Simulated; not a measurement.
Start from KCl in the rock salt structure (space group Fm-3m, No. 225; a = 6.244 Å). Axes: x, y, z lie along the cube axes.

All numbers come from DFT with PBEsol, PAW potentials and a 420 eV plane-wave cutoff, no SOC.

For the base:

| Item | Result |
|---|---|
| Shortest interatomic distance | 3.122 Å |
| Band gap | 5.10 eV |
| Valence-band top at Γ | 0.00, 0.00, 0.00 eV |

Modification: a free-standing slab of 3 layers (6 atoms, 2 a layer) is cut normal to the z axis, with 15 Å of vacuum and the in-plane cell held at bulk.

Q: Predict the new shortest interatomic distance, band gap and valence-band top at Γ.

A: The shortest interatomic distance shrinks by 0.029 Å to 3.093 Å; the band gap drops by 0.10 eV, from 5.10 eV to 5.00 eV; the valence-band top at Γ (three highest levels, from the VBM) becomes 0.00, 0.00, -0.04 eV (base: 0.00, 0.00, 0.00 eV).

No phonon test of stability was made.
